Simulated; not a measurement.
By hand: energy change on adding 4 H to slab B from H2 (gas)

We look at the energy change on adding 4 H to slab B from H2 (gas). Reaction: cell B + 2 H2 (gas) → cell A. The sign is products less reactants.

A: a slab of SiC (3C, zinc blende, F-43m) cut along (110), 16 atoms, rectangular cell of 3.10 × 4.38 Å (13.6 Å²), symmetry Pmn2₁, 10.2 Å thick under 16 Å of vacuum, in-plane vectors held at the crystal's; planes from bottom to top: H2 | SiC × 6 | H2; added, foreign or displaced atoms, above the top plane and below the bottom plane: two times H bound to 1 Si at 1.50 Å; two times H bound to 1 C at 1.10 Å; against B it holds 4 H more, on a cell with two atoms a plane. Spin state of A with PBE: run without spin.

B: a slab of SiC (3C, zinc blende, F-43m) cut along (110), 12 atoms, rectangular cell of 3.10 × 4.38 Å (13.6 Å²), symmetry Pmn2₁, 7.7 Å thick under 16 Å of vacuum, in-plane vectors held at the crystal's; planes from bottom to top: SiC × 6; all atoms within 0.5 Å of the crystal's sites, so no reconstruction; spin state with PBE: run without spin.

The program with PAW potentials; structures come from PBE relaxations, nuclei static, no net charge. The program runs with its PAW set soft_1. Other levels take these structures. The lattices are those relaxed with PBE, so at other levels the solids can be strained, which adds to the spread. A dispersion term (D3(BJ), or D4 for r2SCAN) was computed beside these levels and is taken off wherever the name lacks it. Cell A has symmetry Pmn2₁ and got no random move, so less symmetric positions, which may lie lower, weren't tried.

Total energies of the cells in eV, at zero smearing width. They compare only within one column; the weights balance every element.

```
cell                       atoms  weight          PBE   PBE+D3(BJ)
-------------------------  -----  ------  -----------  -----------
A: SiC(110) slab with 4 H     16      +1  -5386.61354  -5389.70340
B: SiC(110) slab              12      −1  -5318.07670  -5320.95962
H2 (gas)                       2      −2    -31.74397    -31.74649
```

PBE: (-5386.61354) − (-5318.07670) − 2 × (-31.74397) = -5.049 eV.

PBE+D3(BJ): (-5389.70340) − (-5320.95962) − 2 × (-31.74649) = -5.251 eV.

What follows from the PBE value: Per mole of the reaction as written, -5.049 eV × 96.485 = -487.2 kJ.
